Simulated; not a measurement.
Worked example: self-consistent single point of GeTe (R3m, 2 atoms in the cell) in the unnamed code.

Method: PBE (plane waves, PAW; the unnamed code).

```xyz
2
Lattice="2.1008 1.2129 3.6901 -2.1008 1.2129 3.6901 0.0000 -2.4258 3.6901" Properties=species:S:1:pos:R:3 pbc="T T T"
Ge     0.0000     0.0000    11.0342
Te     0.0000     0.0000     5.8537
```

Reference input (self-consistent single point, DFT, PBE, plane waves, default PAW files): basis.ecutwfc = 420 eV; kpoints.mp_grid.grid = 7 7 7; hamiltonian.xc = pbe; hamiltonian.pseudopotentials = {kind: paw} (the program's default PAW files); scf.occupations.method = fixed. This run's input differs from it in these lines:

Unnamed-code input:
```diff
@@ -11,2 +11,3 @@
   ecutwfc: 420.0
+  ecutrho_ratio: 2
 kpoints:
```

The program printed (abridged):

```
SCF iter   1: F=—  HF=-11275.160164 eV  |F-HF|=—  |Δ(HF+E_count)|=         —  Δρ=1.60e-3  dr2=1.99e-3  ethr=1.77e-3  ⟨swp⟩=4.8  Hψ=3505  notcnv=0  defer=81
all-band conjugate gradients solve this SCF's bands
preconditioner: auto → none
SCF iter   2: F=—  HF=-11275.158690 eV  |F-HF|=—  |Δ(HF+E_count)|=   1.47e-3  Δρ=5.11e-4  dr2=9.15e-5  ethr=6.64e-6  ⟨swp⟩=2.5  Hψ=1772  notcnv=0  defer=86
SCF iter   3: F=—  HF=-11275.158758 eV  |F-HF|=—  |Δ(HF+E_count)|=   6.76e-5  Δρ=2.54e-4  dr2=1.68e-5  ethr=3.05e-7  ⟨swp⟩=3.0  Hψ=1497  notcnv=0  defer=86
SCF iter   4: F=—  HF=-11275.158793 eV  |F-HF|=—  |Δ(HF+E_count)|=   3.49e-5  Δρ=8.70e-5  dr2=2.90e-6  ethr=5.59e-8  ⟨swp⟩=3.0  Hψ=1496  notcnv=0  defer=88
SCF iter   5: F=—  HF=-11275.158795 eV  |F-HF|=—  |Δ(HF+E_count)|=   2.07e-6  Δρ=2.06e-5  dr2=2.57e-7  ethr=9.67e-9  ⟨swp⟩=2.1  Hψ=1291  notcnv=0  defer=88
SCF iter   6: F=-11275.158795 eV  HF=-11275.158795 eV  |F-HF|=1.25e-9  |Δ(HF+E_count)|=   8.90e-8  Δρ=6.88e-6  dr2=1.76e-8  ethr=3.33e-10  ⟨swp⟩=9.0  Hψ=4547  notcnv=0
SCF 1 converged in 6 iterations: F = -11275.158795 eV  dr2 = 1.76e-8
Free energy (F): -11275.158795 eV
Internal energy: -11275.158795 eV  (E = F + TS)
E sigma→0 (E₀):  -11275.158795 eV
Fermi energy:    8.582270 eV
--- Forces (eV/Å), atoms counted from 1 ---
  atom   1  Ge     0.00000000     0.00000000    -0.05276618
  atom   2  Te     0.00000000    -0.00000000     0.05276692
--- Stress (GPa, compression-positive) ---
        0.741535       0.000000       0.000000
       -0.000000       0.741535       0.000000
       -0.000000       0.000000      -0.012959
  P = ⅓ Tr σ = 0.4900 GPa (4.900 kbar)
  The stress holds the Pulay correction, which leaves out the density cutoff's part. Without it, at fixed plane waves, as pw.x and ABINIT print it …
settings of this run that can trade accuracy for cost: basis.ecutrho_ratio < 4. Do not mix this run's numbers with those of runs without the same settings …
```

The run converged in 6 iterations. Against the reference run the free energy falls by 14.2 meV/atom, the pressure goes from 0.03 to 0.49 GPa, the largest force moves little (0.052 to 0.053 eV/Å) and the gap on the mesh stays at 0.721 eV. The full log also holds: “WARN basis.ecutrho_ratio = 2 (ecutrho = 840 eV) is below the records' recommended cutoff”.

The starting cell comes from a database of computed structures (which also holds hypothetical and non-ambient phases and stackings), without a prior relaxation at this level. Its lattice was rescaled by up to half a per cent. One atom was moved a little off its site on purpose. Spin-orbit coupling is off. The unnamed code's pressure includes its estimate of the finite-basis (Pulay) stress. The density cutoff of this run (840 eV) lies below the one recommended for these files; the plane-wave cutoff is the same in both runs.
